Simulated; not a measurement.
## A computed series for Mn3SnN: magnetic orders

Base system: Mn$_{3}$SnN in the anti-perovskite structure (space group Pm-3m, No. 221; a = 3.817 Å; ferromagnetic).

Each order is relaxed in cell and atoms; arrows give the starting signs on the magnetic atoms.

Computed with PBEsol (PAW; 420 eV plane waves; without spin-orbit coupling).

Notes on the quantities. energy relative to the base: σ→0; to 0.01 eV only: unlike meshes or grids; space group: of the atoms, moments ignored.

```tsv
case	energy relative to the base	volume per atom	space group
base	0.00 eV/atom	11.12 Å³	Pm-3m (No. 221)
non-magnetic	+0.04 eV/atom	11.04 Å³	Pm-3m (No. 221)
↑↑↓↓↑↓ start, q = (0, 0, 1/2), 10 atoms	0.00 eV/atom	11.12 Å³	Pm-3m (No. 221)
↑↑↑↓↓↓ start, q = (1/2, 1/2, 1/2), 10 atoms	0.00 eV/atom	11.40 Å³	P4/mmm (No. 123)
```

Only collinear orders were run, while real Mn$_{3}$SnN is known for non-collinear antiferromagnetic order. The ferromagnetic base is a low-moment state (about 0.75 μB per Mn), so its small cell need not match the real material's. Stability against distortions was not tested. The ↑↑↓↓↑↓ start lost its order and ended in the ferromagnetic state of the base, so its row repeats the base and says nothing on that antiferromagnetic order. Spin-polarised in the final run: base, ↑↑↓↓↑↓ start, q = (0, 0, 1/2), 10 atoms and ↑↑↑↓↓↓ start, q = (1/2, 1/2, 1/2), 10 atoms; the other runs are not.
